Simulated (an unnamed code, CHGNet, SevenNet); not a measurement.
# How the equilibrium lattice constant a of Mo2N (I4₁/amd, No. 141, 6 atoms in the cell; start mp-27953) moves with the method

No measured value is used here.

| level (code) | value (Å) |
|---|---|
| CHGNet-r²SCAN | 4.416 |
| SevenNet-l3i5 | 4.268 |
| LDA (unnamed code) | 4.191 |
| PBEsol (unnamed code) | 4.214 |
| r²SCAN (unnamed code) | 4.255 |
| r²SCAN-D4 (unnamed code) | 4.245 |
| r²SCAN+rVV10 (unnamed code) | 4.247 |

The crystal itself was run without spin with LDA, PBEsol, r²SCAN, r²SCAN-D4, r²SCAN+rVV10; a magnetic state was not tried in these runs. CHGNet-r²SCAN, SevenNet-l3i5, LDA, PBEsol, r²SCAN, r²SCAN-D4, r²SCAN+rVV10: the relaxation could not lower the start's symmetry, so the cell can be a saddle point above a distorted one. LDA, PBEsol, r²SCAN, r²SCAN-D4, r²SCAN+rVV10: the run has no spin polarisation, so it can have missed a magnetic state. The unnamed code's density-functional and Hartree–Fock values are scalar-relativistic unless marked +SOC, with PAW data made under PBE.

Machine-learned potentials (CHGNet-r²SCAN, SevenNet-l3i5) are trained on DFT data: a solid inside that data is no test of them.

A start named mp-… is a Materials Project structure, which need not be a measured phase.

The unnamed code is a quantum-chemistry and plane-wave program.
